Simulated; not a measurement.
# Hypothetical fluorite HfGe2, pressure series

Take HfGe$_{2}$ in the fluorite structure (space group Fm-3m, No. 225; a = 6.3567 Å; a hypothetical phase, not in the database extracts checked) as the base.

Cell and atoms are relaxed at each pressure.

Calculations: PBEsol (plane waves to 420 eV, PAW, spin-orbit coupling left out), earlier PAW set.

```json
[
 {"P (GPa)": "-2.02", "V (Å³/atom)": "21.937"},
 {"P (GPa)": "-1.02", "V (Å³/atom)": "21.665"},
 {"P (GPa)": "0.89", "V (Å³/atom)": "21.190"},
 {"P (GPa)": "2.10", "V (Å³/atom)": "20.911"},
 {"P (GPa)": "4.50", "V (Å³/atom)": "20.408"},
 {"P (GPa)": "9.02", "V (Å³/atom)": "19.595"},
 {"P (GPa)": "15.00", "V (Å³/atom)": "18.722"},
 {"P (GPa)": "22.49", "V (Å³/atom)": "17.848"},
 {"P (GPa)": "30.01", "V (Å³/atom)": "17.132"}
]
```

A third-order Birch–Murnaghan fit to these points gives V₀ = 21.40 Å³/atom, B₀ = 85 GPa and B₀′ = 4.1. At pressure 30 GPa the volume is 80.0 % of V₀.

Load acts through the strain it causes; cell and atoms are relaxed under it. No phonon test of stability was made. Competing high-pressure phases were not computed. All final runs are without spin polarisation.

The program is an electronic-structure code.
